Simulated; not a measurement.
Given:

```yaml
crystal:
  lattice:
    - [5.71370, 0.00000, 0.00000]
    - [0.00000, 5.71370, 0.00000]
    - [2.85685, -2.85685, 4.04019]
  atoms:
    - { symbol: Mg, position: [0.75000, 0.75000, 0.50000] }
    - { symbol: Mg, position: [0.00000, 0.00000, 0.00000] }
    - { symbol: Al, position: [0.87500, 0.37500, 0.75000] }
    - { symbol: Al, position: [0.37500, 0.37500, 0.25000] }
    - { symbol: Al, position: [0.37500, 0.37500, 0.75000] }
    - { symbol: Al, position: [0.37500, 0.87500, 0.25000] }
    - { symbol: O, position: [0.13872, 0.58384, 0.72256] }
    - { symbol: O, position: [0.16616, 0.61128, 0.22256] }
    - { symbol: O, position: [0.13872, 0.13872, 0.72256] }
    - { symbol: O, position: [0.61128, 0.61128, 0.22256] }
    - { symbol: O, position: [0.58384, 0.13872, 0.27744] }
    - { symbol: O, position: [0.61128, 0.16616, 0.77744] }
    - { symbol: O, position: [0.13872, 0.13872, 0.27744] }
    - { symbol: O, position: [0.61128, 0.61128, 0.77744] }
```

Space group of this cell: Fd-3m, spinel. The cell is taken as given.

Level of theory: r2SCAN (plane waves, PAW).

The current runs along the normal of the first two printed vectors; no spin-orbit coupling. Scaled by the factor s: all lengths (ions clamped). Meshes 8×8×8 and 6×6 across the current in all rows.

| s | mean pressure (GPa) | band gap (eV) |
|---|---|---|
| 0.98 | 14.8 | ? |
| 1.00 | 0.4 | 6.21 |
| 1.02 | -10.7 | 5.65 |

Take the slope of the band gap against ln s from the two given rows, extrapolate to s = 0.98, and say what the run there gives.

Slope = (5.65 − 6.21) / ln 1.02 = -28.3 eV. The line gives 6.21 + (-28.3) × ln 0.98 = 6.78 eV. The run gives 6.80 eV, 0.02 eV over the line, 3 % of the predicted step.
